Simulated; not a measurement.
Results of PBEsol (plane waves, PAW) for Mo₂C (Pbcn, No. 60).

Numerical settings: plane-wave cutoff 520 eV, 12×10×12 k mesh (along the axes of the cell as run), Fermi–Dirac smearing of the program's default width, no spin polarisation, scalar-relativistic PAW data made under PBE.

Computed at the level's own relaxed cell.

Hill averages of the elastic tensor: K = 315.4 GPa, G = 161.9 GPa. Volume 12.197 Å³/atom, mean atomic mass 67.964 u.

Task: Work out the density, the sound velocities of a polycrystal and the elastic Debye temperature at this level.

Result: ρ = 1.66054 × 67.964/12.197 = 9.253 g/cm³. v_l = √[(K + 4G/3)/ρ] = 7.577 km/s and v_t = √(G/ρ) = 4.183 km/s. The mean follows from 3/v_m³ = 1/v_l³ + 2/v_t³: v_m = 4.661 km/s. Θ_D = (ħ/k_B) v_m (6π²/V)^(1/3) = 76.38 K Å s/km × 4.661 × 1.6933 Å⁻¹ = 603 K, counting all atoms of the cell.

The program is a code for electronic structure.
